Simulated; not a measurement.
A structure of (Hf,Zr,Ce)OO alloy cell Ce3Hf3Zr2O16 (polar orthorhombic (Pca2_1) start) off equilibrium:

```yaml
crystal:
  lattice:
    - [-0.02237, 5.23718, 5.27280]
    - [0.00372, -5.21331, 5.24905]
    - [5.45016, -5.23884, -0.02154]
  atoms:
    - { symbol: Hf, position: [0.25924, 0.96552, 0.03275] }
    - { symbol: Hf, position: [0.77614, 0.46671, 0.03235] }
    - { symbol: Zr, position: [0.22622, 0.51846, 0.97401] }
    - { symbol: Ce, position: [0.72047, 0.00479, 0.97758] }
    - { symbol: Ce, position: [0.72987, 0.99933, 0.47350] }
    - { symbol: Hf, position: [0.23706, 0.50242, 0.46768] }
    - { symbol: Ce, position: [0.75584, 0.48443, 0.52861] }
    - { symbol: Zr, position: [0.24780, 0.98419, 0.52914] }
    - { symbol: O, position: [0.39027, 0.97439, 0.35741] }
    - { symbol: O, position: [0.91297, 0.50026, 0.34027] }
    - { symbol: O, position: [0.20491, 0.65948, 0.62161] }
    - { symbol: O, position: [0.74679, 0.15104, 0.65628] }
    - { symbol: O, position: [0.55164, 0.36428, 0.14078] }
    - { symbol: O, position: [0.05870, 0.83742, 0.14118] }
    - { symbol: O, position: [0.11499, 0.28513, 0.87227] }
    - { symbol: O, position: [0.58608, 0.78475, 0.84815] }
    - { symbol: O, position: [0.85627, 0.63303, 0.75545] }
    - { symbol: O, position: [0.33333, 0.15246, 0.71296] }
    - { symbol: O, position: [0.89725, 0.10358, 0.26708] }
    - { symbol: O, position: [0.38689, 0.58901, 0.27200] }
    - { symbol: O, position: [0.13245, 0.86859, 0.78472] }
    - { symbol: O, position: [0.59692, 0.39235, 0.76558] }
    - { symbol: O, position: [0.60192, 0.86947, 0.22117] }
    - { symbol: O, position: [0.12799, 0.36092, 0.22751] }
```

The numbers are results of PBE (plane waves to 420 eV, PAW), not measurements. Scalar-relativistic, without spin–orbit coupling; the runs are not spin-polarised; cerium has no Hubbard term. Its k-point mesh 4×4×4, Fermi–Dirac width 0.01 eV.

### Question
What forces act on the atoms (eV/Å, in the order given), and what is the pressure?

### Answer
```csv
atom,Fx,Fy,Fz
Hf1,-0.009,0.060,0.192
Hf2,-0.011,0.152,-0.019
Zr3,-0.137,0.031,-0.126
Ce4,0.080,-0.010,-0.130
Ce5,0.040,0.061,-0.218
Hf6,0.217,0.103,0.118
Ce7,-0.135,0.019,0.044
Zr8,0.099,-0.070,-0.150
O9,0.080,-0.306,-0.016
O10,-0.113,-0.117,-0.043
O11,0.212,-0.191,0.120
O12,0.085,-0.041,-0.004
O13,-0.063,-0.291,-0.074
O14,-0.002,-0.104,-0.112
O15,-0.038,-0.187,0.205
O16,-0.380,-0.178,-0.042
O17,0.049,0.064,0.176
O18,-0.151,0.192,-0.142
O19,0.183,0.123,0.147
O20,-0.074,0.177,-0.088
O21,0.055,0.269,-0.122
O22,-0.018,-0.014,0.006
O23,0.010,-0.012,0.137
O24,0.024,0.271,0.143
```

Pressure: 0.82 GPa.
